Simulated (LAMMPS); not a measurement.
System: Ni3Al (L1_2), 864 atoms, at 1480 K and 0 GPa, heated as the crystal.

Level of theory: classical MD, pair style meam, file MoCoNiVFeAlCr_2nn.meam (LAMMPS).

Starting crystal:

Space group Pm-3m (No. 221); a = b = c = 3.570 Å, α = β = γ = 90.00°

| atom | site | symmetry | x | y | z |
|---|---|---|---|---|---|
| Al | 1a | m-3m | 0.0000 | 0.0000 | 0.0000 |
| Ni | 3c | 4/mm.m | 0.0000 | 0.5000 | 0.5000 |

Predict the coordination number of Al by Ni, the most common Al-Ni-Ni angle.

coordination number of Al by Ni: 12.0 (counted to 3.46 Å); most common Al-Ni-Ni angle: in the 3° bin centred on 58.5° (mean of all 90°).
